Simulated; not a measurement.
Base system: KNbO$_{3}$ (space group P4mm, No. 99; a = 3.9695 Å, c = 4.0668 Å).

One thing is altered: a hydrostatic pressure of 0.3 GPa.

Levels (PAW): PBEsol (420 eV, spin-orbit coupling left out); r2SCAN (500 eV, no SOC).

The geometry is relaxed with PBEsol.

| Quantity | Value |
|---|---|
| PBEsol smallest direct gap | 2.43 eV |
| PBEsol lowest conduction level above the VBM at special points | Γ 1.57 eV; Z 1.68 eV; X 2.30 eV; R 4.28 eV |
| PBEsol gap character | indirect, A → Γ |

### Question
Predict the smallest direct gap, lowest conduction level above the VBM at special points and gap character from r2SCAN.

### Answer
The smallest direct gap rises by 0.47 eV, from 2.43 eV to 2.90 eV; the lowest conduction level above the VBM at special points becomes Γ 2.01 eV; Z 2.11 eV; X 2.71 eV; R 4.67 eV (PBEsol: Γ 1.57 eV; Z 1.68 eV; X 2.30 eV; R 4.28 eV); the gap character is still indirect, A → Γ.

Single points use the geometry relaxed with PBEsol. Their cutoffs differ, which shifts pressures a little. Load acts through the strain it causes; cell and atoms are relaxed under it. No phonon test of stability was made. This is not the structure that KNbO3 has at room temperature and ambient pressure.
